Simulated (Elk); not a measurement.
Elk run on AgPt (P-6m2, 2 atoms in the cell): self-consistent single point.

Computed with Elk 10.2.4 with PBEsol, all-electron FP-LAPW, Elk's shipped species files, APW+lo basis with extra local orbitals.

The change in words: lattice scaled by 0.98. Reference geometry:
```yaml
crystal:
  lattice:
    - [2.78305, 0.00000, 0.00000]
    - [-1.39152, 2.41019, 0.00000]
    - [0.00000, 0.00000, 4.79511]
  atoms:
    - { symbol: Ag, position: [0.00000, 0.00000, 0.50000] }
    - { symbol: Pt, position: [0.66667, 0.33333, 0.00000] }
```

Reference input (self-consistent single point, DFT, PBEsol, all-electron FP-LAPW, Elk's shipped species files, APW+lo basis with extra local orbitals): xctype = 22; rgkmax = 8; stype = 0; swidth = 0.00367493 Ha; ngridk = 11 11 6; gmaxvr = 16 1/bohr; nxlo = 2; lorbcnd = true; rmtscf = 0.88; lmaxi = 3; maxscl = 100. This run's input differs from it in these lines:

```diff
@@ -34,5 +34,5 @@
 avec
-    5.2592022911    0.0000000000    0.0000000000
-   -2.6296011456    4.5546027878    0.0000000000
-    0.0000000000    0.0000000000    9.0614446375
+    5.1540180707   -0.0000004319    0.0000000000
+   -2.5770086613    4.4635107968    0.0000000000
+    0.0000000000    0.0000000000    8.8802161227
```

Log, with long lists cut:

```
│ Self-consistent loop started │
│ Loop number : 1 │
 total energy                :     -23752.7502442
│ Loop number : 2 │
 total energy                :     -23753.2759599
RMS change in Kohn-Sham potential (target) :   0.1439572162     (  0.1000000000E-05)
Absolute change in total energy (target)   :   0.5257157111     (  0.1000000000E-03)
│ Loop number : 3 │
 total energy                :     -23754.1952021
RMS change in Kohn-Sham potential (target) :   0.1346564589     (  0.1000000000E-05)
Absolute change in total energy (target)   :    1.050671060     (  0.1000000000E-03)
│ Loop number : 4 │
   [... lines left out ...]
Absolute change in total energy (target)   :   0.5916589325E-03 (  0.1000000000E-03)
│ Loop number : 15 │
 total energy                :     -23756.4791579
RMS change in Kohn-Sham potential (target) :   0.1304111241E-06 (  0.1000000000E-05)
Absolute change in total energy (target)   :   0.1793489682E-03 (  0.1000000000E-03)
│ Loop number : 16 │
 total energy                :     -23756.4791451
RMS change in Kohn-Sham potential (target) :   0.8234466577E-07 (  0.1000000000E-05)
Absolute change in total energy (target)   :   0.5771839642E-04 (  0.1000000000E-03)
Convergence targets achieved

│ Loop number : 17 │

Energies :
 Fermi                       :     0.399662871384
 total energy                :     -23756.4791398

Density of states at Fermi energy :    49.18874538
 (states/Hartree/unit cell)

Estimated indirect band gap :   0.1491379231E-02
 from k-point     86 to k-point     72
Estimated direct band gap   :   0.5216399296E-02
 at k-point     86

Charges :
 core                        :    76.00000000
 valence                     :    49.00000000
 interstitial                :    3.311988604
 muffin-tins (core leakage)
  species :    1 (Ag)
   atom    1                 :    45.28295703     (  0.3147958338E-07)
  species :    2 (Pt)
   atom    1                 :    76.40505437     (  0.9087754097E-03)
 total in muffin-tins        :    121.6880114
 total calculated charge     :    124.9972540
 total charge                :    125.0000000
 error                       :   0.2746026112E-02

│ Self-consistent loop stopped │
```

The run converged in 17 iterations. The count includes the last loop, which Elk runs after its targets are met. Against the reference run the total energy falls by 1.4 meV/atom.

The starting cell comes from a database of computed structures (which also holds hypothetical and non-ambient phases and stackings), without a prior relaxation at this level. For this run, on top of that: lattice scaled by 0.98. Spin-orbit coupling is off. Spin polarisation is off. Values depend on the basis (sphere radii, cutoffs, local orbitals), which need not be converged. The log's line on a gap gives a spacing of levels on this mesh, which the program prints for metals too.

Cost on one core of a shared machine: roughly 90 s.
